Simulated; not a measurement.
Structures of equal composition on the (113) surface of germanium: 1 pair of surface atoms bonded, Cl on 3 of 4 dangling bonds, none on a paired Ge at depth 0.0 Å; 1 pair of surface atoms bonded, Cl on 3 of 4 dangling bonds, none on a one-bond Ge at depth 0.4 Å. All are 2x1 cells, and the counts of bonds and the moments are per 2x1 cell. The slabs share one bottom face, and each structure is named by its start. These are constructed structures in small cells; real faces may alloy, dewet or reconstruct in larger ones, and not all known structures of the face are among them. Slabs of about 14 Å with all that they carry, Fermi-Dirac smearing of 0.025 eV. Bottom of the slabs: built like the top, H on every dangling bond, free. Relaxed from the named starts with such symmetry as they have, on meshes of like density; energies extrapolated to zero smearing; no spin-orbit coupling, no U. Spin-polarised runs, if any, are marked in brackets, and their order is one that fits the cell; the others ran without spin. Where a second, spin-polarised start was run, the lower counts.

Computed with PBE (plane waves to 420 eV, PAW).

Q: Put the candidates in order of energy per 1x1 cell, lowest first, for PBE.

A: 1 pair of surface atoms bonded, Cl on 3 of 4 dangling bonds, none on a paired Ge at depth 0.0 Å (0.000 eV [spin, 0.8 μB a cell], no gap over 0.04 eV on the mesh), 1 pair of surface atoms bonded, Cl on 3 of 4 dangling bonds, none on a one-bond Ge at depth 0.4 Å (0.030 eV [spin, 1.0 μB a cell], a narrow gap of 0.15 eV by band count)
